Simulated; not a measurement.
Take PbSe in the rock salt structure (space group Fm-3m, No. 225; a = 6.2178 Å) as the base. Axes: x, y, z lie along the cube axes.

Calculations: PBE (plane waves to 420 eV, PAW, no spin-orbit coupling).

For the base:

The electron mass is 0.15 mₑ along k, 0.12 mₑ across (at L), the valley order comes out as L along ⟨111⟩ 0.43 eV; a point along ⟨110⟩, about 0.6 Å⁻¹ from Γ 1.22 eV and the shortest interatomic distance is 3.109 Å.

It is then changed as follows: uniaxial strain ε_zz = +1.00 %, all other strain components held at zero; the atoms relax in the strained cell.

Q: Estimate the effect on the electron mass, valley order and shortest interatomic distance.

A: The electron mass goes from 0.15 mₑ along k, 0.12 mₑ across (at L) to 0.16 mₑ along k, 0.12 mₑ across (at L); the valley order (the lowest conduction-band minima on the path, energy above the VBM, named in the base's zone) goes from L along ⟨111⟩ 0.43 eV; a point along ⟨110⟩, about 0.6 Å⁻¹ from Γ 1.22 eV to L along [1-11] 0.46 eV; a point along [1-10], about 0.6 Å⁻¹ from Γ 1.24 eV; a point along [001], about 0.4 Å⁻¹ from Γ 1.94 eV; the shortest interatomic distance remains 3.109 Å.

With Pb present, leaving out spin-orbit coupling can change the band edges. The levels and masses belong to the bands next to the band gap. Effective masses come from finite differences of ±0.01 Å⁻¹. Along k means along the line from Γ to the band edge. Stability against distortions was not tested.

The program is an electronic-structure code.
